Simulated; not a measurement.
Start of a relaxation of a free triangular strip chain of Co atoms:

```yaml
crystal:
  lattice:
    - [13.00000, 0.00000, 0.00000]
    - [0.00000, 11.00000, 0.00000]
    - [0.00000, 0.00000, 2.37600]
  atoms:
    - { symbol: Co, position: [0.42385, 0.50000, 0.00000], spin: 2.0 }
    - { symbol: Co, position: [0.57615, 0.50000, 0.50000], spin: 2.0 }
```

All values below come from PBE (plane waves to 420 eV, PAW). Mesh 1×1×128. Collinear spin, started with parallel moments. Periodic along z alone, with about 11 Å of vacuum beside it. A hypothetical model. No Hubbard term is applied. Fermi–Dirac width 0.02 eV. Atoms and the period are free.

Task: What does it relax into, and how much energy is released?

Result: The free energy falls by 0.032 eV a period.

```yaml
crystal:
  lattice:
    - [13.00000, 0.00000, 0.00000]
    - [0.00000, 11.00000, 0.00000]
    - [0.00000, 0.00000, 2.31394]
  atoms:
    - { symbol: Co, position: [0.42508, 0.50000, 0.00000] }
    - { symbol: Co, position: [0.57492, 0.50000, 0.50000] }
```
